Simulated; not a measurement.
We consider Tl₂Se (model structure, started from the CdI2 type, P-3m1, No. 164, 3 atoms in the cell), described by dielectric-dependent PBEsol hybrid (plane waves, PAW).

Settings: plane-wave cutoff 460 eV, 6×6×4 k mesh (along the axes of the cell as run), Fermi–Dirac smearing 0.01 eV, exact-exchange fraction 0.090 as found, scalar-relativistic PAW data made under PBE.

Cell (relaxed with PBE-D3(BJ)):

```cif
data_SeTl2
_chemical_formula_sum 'Se1 Tl2'
_space_group_name_H-M_alt 'P 1'
_space_group_IT_number 1
_cell_length_a 4.51988
_cell_length_b 4.51988
_cell_length_c 6.50254
_cell_angle_alpha 90.000
_cell_angle_beta 90.000
_cell_angle_gamma 120.000
loop_
_space_group_symop_operation_xyz
  'x, y, z'
loop_
_atom_site_label
_atom_site_type_symbol
_atom_site_fract_x
_atom_site_fract_y
_atom_site_fract_z
_atom_site_occupancy
Se1 Se 0.00000 0.00000 0.00000 1
Tl1 Tl 0.33333 0.66667 0.26360 1
Tl2 Tl 0.66667 0.33333 0.73640 1
```

### Question
Predict the band gap and smallest direct gap on the k points sampled.

### Answer

- band gap: 0.43 eV (on the SCF k mesh)
- smallest direct gap on the k points sampled: 0.57 eV

Note: the relaxation could raise the start's symmetry but not lower it, so the cell can be a saddle point; cell and atoms aren't relaxed at this level (largest force component 0.33 eV/Å, pressure -2.7 GPa).

Spin–orbit coupling is not included; with these elements it can move the gap by several tenths of an eV or more.

The result took around 12 core-minutes (rough).

A model structure was made by putting elements into a prototype or built by hand; it is no filed structure, need not be a known phase, and can be a saddle point held by its symmetry.
